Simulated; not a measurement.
Symmetric slabs, relaxed from ideal cuts in 1x1 cells, of elemental solids: surface energy (J/m²) by functional, in the program (plane waves, PAW). All structures are PBE's; the other columns are single points with references at the same level. No spin-orbit coupling, Hubbard U or dispersion.

```tsv
system	PBE	LDA	PBEsol	RPBE	r2SCAN
bcc Ta (320), ideal cut with outer spacing 0.46 Å	2.50	?	2.75	2.36	2.70
hcp Ti (30-31), ideal cut with outer spacing 0.42 Å	2.03	2.25	2.20	1.90	2.23
hcp Os (31-41), ideal cut with outer spacing 0.11 Å	3.87	4.47	4.34	3.63	4.16
bcc Ta (332), ideal cut with outer spacing 0.71 Å	2.68	2.98	2.93	2.53	2.90
hcp Mg (11-23), ideal cut with outer spacing 0.59 Å	0.76	0.84	0.84	0.71	0.86
hcp Y (20-23), ideal cut with outer spacing 0.20 Å	1.00	1.13	?	0.92	1.06
fcc La (322), ideal cut with outer spacing 0.64 Å	0.76	?	0.86	0.67	0.79
fcc Ag (311), ideal cut with outer spacing 1.25 Å	0.88	1.33	1.17	0.66	1.06
bcc Na (211), ideal cut with outer spacing 1.71 Å	0.23	0.26	?	?	0.26
fcc Rh (331), ideal cut with outer spacing 0.88 Å	2.32	2.95	2.75	2.06	2.54
bcc K (321), ideal cut with outer spacing 1.41 Å	0.12	0.14	0.13	0.10	0.14
hcp Cd (21-33), ideal cut with outer spacing 0.15 Å	0.47	0.78	0.69	?	0.64
```

### Question
Some entries are withheld; supply them.

### Answer

- bcc Ta (320), ideal cut with outer spacing 0.46 Å, LDA: 2.81
- hcp Y (20-23), ideal cut with outer spacing 0.20 Å, PBEsol: 1.09
- fcc La (322), ideal cut with outer spacing 0.64 Å, LDA: 0.90
- bcc Na (211), ideal cut with outer spacing 1.71 Å, PBEsol: 0.25
- bcc Na (211), ideal cut with outer spacing 1.71 Å, RPBE: 0.21
- hcp Cd (21-33), ideal cut with outer spacing 0.15 Å, RPBE: 0.31

The rows are a random draw from the class, without slabs that broke up, higher cuts of a face and adsorbates that left their site. Mean shift from PBE over these rows: LDA 0.27 J/m² (from 0.02 to 0.62, 12 rows); PBEsol 0.20 J/m² (from 0.01 to 0.47, 12 rows); RPBE -0.13 J/m² (from -0.27 to -0.02, 12 rows); r2SCAN 0.14 J/m² (from 0.01 to 0.29, 12 rows).

The program is an electronic-structure code.
